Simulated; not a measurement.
For TiS2 (P-3m1, No. 164, 3 atoms in the cell; start COD 1537865), PBEsol (PAW) gives:

- lattice constant a = 3.351 Å
- c axis length = 5.637 Å
- cohesive energy = 5.55 eV/atom

**Question.** What does PBE-D3(BJ) (PAW) give for the same quantities?

**Answer.** 
- lattice constant a: 3.361 Å (goes up by 0.3 %)
- lattice parameter c: 5.523 Å (decreases by 2.0 %)
- cohesive energy: 5.48 eV/atom (drops by 0.07 eV/atom)

Changes are worked out from the printed values. Cohesive energies are against free spin-polarised atoms, with Ti in a quintet state (4 μB) at both levels, whereas the real atom's ground state is a triplet.

Unless a cell is named, each level is at its own relaxed cell (PBEsol 18.28, PBE-D3(BJ) 18.01 Å³/atom).

Caveats: the relaxation could not lower the start's symmetry, so the cell can be a saddle point above a distorted one (PBEsol, PBE-D3(BJ)). The program's density-functional and Hartree–Fock values are scalar-relativistic unless marked +SOC, with PAW data made under PBE.
